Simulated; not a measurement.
InP (F-43m), PBE with spin-orbit coupling, rigid bands: Condition of this run: functional PBE, cell relaxed with it. band gap 0.42 eV, N_c = 2.21e17 cm⁻³ and N_v = 2.57e19 cm⁻³ at 300 K, conductivity masses of 0.0474 mₑ (electrons) and 0.604 mₑ (holes). Take k_BT = 0.02585 eV.

Task: Find the intrinsic carrier density and the intrinsic Fermi level.

Result: n_i = √(N_c N_v) exp(−E_g/2k_BT) = 2.38e18 × exp(−8.12) = 7.1e14 cm⁻³. The level lies (k_BT/2) ln(N_v/N_c) = 61 meV from mid-gap (positive towards the conduction band). Each 0.1 eV added to the gap lowers n_i by a factor of 6.9.

Task: What thermal injection velocity √(2k_BT/πm) limits a ballistic channel?

Result: 2.47e7 cm/s for electrons and 6.92e6 cm/s for holes, a ratio of √(m_h/m_e) = 3.57, for dilute carriers.

Rigid, parabolic bands with the computed gap; masses take one relaxation time for all states.
